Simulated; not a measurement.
A bare Mo wire along [110], 47 atoms a period, stretched and compressed along its axis from its relaxed period of 4.386 Å, atoms relaxed at each length.

Method: PBE (plane waves to 420 eV, PAW). Mesh 1×1×14. No spin polarisation, so a magnetic state wasn't tested. One-dimensional cell, images about 11 Å apart. An idealised model, cut from the bulk lattice. It keeps the symmetry and period of its start, so it need not be a minimum against all distortions. Values not marked SOC lack spin–orbit coupling. Buckling under compression is shut out by symmetry and the short period. Energies are free energies at a Fermi–Dirac width of 0.05 eV, from the unstrained cell.

| strain (%) | energy (meV a period) | axial force (nN) |
|---|---|---|
| -3.0 | +492 | -12.20 |
| -1.5 | ? | ? |
| 0.0 | 0 | 0.00 |
| +1.5 | ? | ? |
| +3.0 | +455 | +10.87 |
| +6.0 | +1756 | +20.56 |

### Question
Some entries are withheld; supply them.

### Answer

- +1.5, energy (meV a period): +116
- +1.5, axial force (nN): +5.60
- -1.5, energy (meV a period): +121
- -1.5, axial force (nN): -5.94
